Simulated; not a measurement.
Start of a relaxation of Pd-slab on hBN (a run towards one local minimum of the spacing) (the planes next to the gap being B/N below and Pd above; layers strained to one cell):

```
CELL_PARAMETERS angstrom
      7.52646     0.00000     0.00000
     -3.76323     6.51810     0.00000
      0.00000     0.00000    27.83800
ATOMIC_POSITIONS crystal
  B  0.11111 0.22222 0.32330
  B  0.11111 0.55556 0.32330
  B  0.11111 0.88889 0.32330
  B  0.44444 0.22222 0.32330
  B  0.44444 0.55556 0.32330
  B  0.44444 0.88889 0.32330
  B  0.77778 0.22222 0.32330
  B  0.77778 0.55556 0.32330
  B  0.77778 0.88889 0.32330
  N  0.22222 0.11111 0.32330
  N  0.22222 0.44444 0.32330
  N  0.22222 0.77778 0.32330
  N  0.55556 0.11111 0.32330
  N  0.55556 0.44444 0.32330
  N  0.55556 0.77778 0.32330
  N  0.88889 0.11111 0.32330
  N  0.88889 0.44444 0.32330
  N  0.88889 0.77778 0.32330
  Pd 0.00000 0.00000 0.43466
  Pd 0.14286 0.42857 0.43466
  Pd 0.28571 0.85714 0.43466
  Pd 0.42857 0.28572 0.43466
  Pd 0.57143 0.71429 0.43466
  Pd 0.71429 0.14286 0.43466
  Pd 0.85714 0.57143 0.43466
  Pd 0.19048 0.23810 0.51533
  Pd 0.33333 0.66667 0.51533
  Pd 0.47619 0.09524 0.51533
  Pd 0.61905 0.52381 0.51533
  Pd 0.76191 0.95238 0.51533
  Pd 0.90476 0.38095 0.51533
  Pd 0.04762 0.80952 0.51533
  Pd 0.23810 0.04762 0.59601
  Pd 0.38095 0.47619 0.59601
  Pd 0.52381 0.90476 0.59601
  Pd 0.66667 0.33333 0.59601
  Pd 0.80952 0.76190 0.59601
  Pd 0.95238 0.19048 0.59601
  Pd 0.09524 0.61905 0.59601
  Pd 0.00000 0.00000 0.67669
  Pd 0.14286 0.42857 0.67669
  Pd 0.28571 0.85714 0.67669
  Pd 0.42857 0.28572 0.67669
  Pd 0.57143 0.71429 0.67669
  Pd 0.71429 0.14286 0.67669
  Pd 0.85714 0.57143 0.67669
```

The numbers are results of PBE+D3(BJ) (plane waves to 420 eV, PAW), not measurements. No spin–orbit coupling. Its k-point mesh 5×5×1, Fermi–Dirac width 0.05 eV. A dipole correction is on.

Held fixed: the whole cell; x and y of atoms 33, 34, 35, 36, 37, 38, 39, 40, 41, 42, 43, 44, 45, 46 are held; free forces relaxed under 0.02 eV/Å.

### Question
What does it relax into, and how much energy is released?

### Answer
The energy falls by 0.290 eV, and the end has space group P3, which the start had and the run cannot lower; the largest move of an atom within the cell is 0.246 Å (B5).

```
CELL_PARAMETERS angstrom
      7.52646     0.00000     0.00000
     -3.76323     6.51810     0.00000
      0.00000     0.00000    27.83800
ATOMIC_POSITIONS crystal
  B  0.11072 0.22170 0.33041
  B  0.11070 0.55549 0.33212
  B  0.11098 0.88928 0.33041
  B  0.44430 0.22213 0.33073
  B  0.44451 0.55521 0.33212
  B  0.44479 0.88930 0.33212
  B  0.77787 0.22217 0.33073
  B  0.77783 0.55570 0.33073
  B  0.77830 0.88902 0.33041
  N  0.22210 0.11119 0.32898
  N  0.22185 0.44423 0.33157
  N  0.22238 0.77815 0.33157
  N  0.55565 0.11109 0.33005
  N  0.55544 0.44435 0.33005
  N  0.55577 0.77762 0.33157
  N  0.88881 0.11092 0.32898
  N  0.88891 0.44456 0.33005
  N  0.88908 0.77790 0.32898
  Pd 0.00000 0.00000 0.43402
  Pd 0.14278 0.42845 0.43262
  Pd 0.28567 0.85722 0.43262
  Pd 0.42905 0.28510 0.43338
  Pd 0.57155 0.71433 0.43262
  Pd 0.71490 0.14395 0.43338
  Pd 0.85605 0.57095 0.43338
  Pd 0.19068 0.23888 0.51243
  Pd 0.33333 0.66667 0.51211
  Pd 0.47482 0.09448 0.51222
  Pd 0.61966 0.52518 0.51222
  Pd 0.76112 0.95180 0.51243
  Pd 0.90552 0.38034 0.51222
  Pd 0.04820 0.80932 0.51243
  Pd 0.23810 0.04762 0.58976
  Pd 0.38095 0.47619 0.58960
  Pd 0.52381 0.90476 0.58960
  Pd 0.66667 0.33333 0.58942
  Pd 0.80952 0.76190 0.58976
  Pd 0.95238 0.19048 0.58976
  Pd 0.09524 0.61905 0.58960
  Pd 0.00000 0.00000 0.66883
  Pd 0.14286 0.42857 0.66874
  Pd 0.28571 0.85714 0.66874
  Pd 0.42857 0.28571 0.66868
  Pd 0.57143 0.71429 0.66874
  Pd 0.71429 0.14286 0.66868
  Pd 0.85714 0.57143 0.66868
```
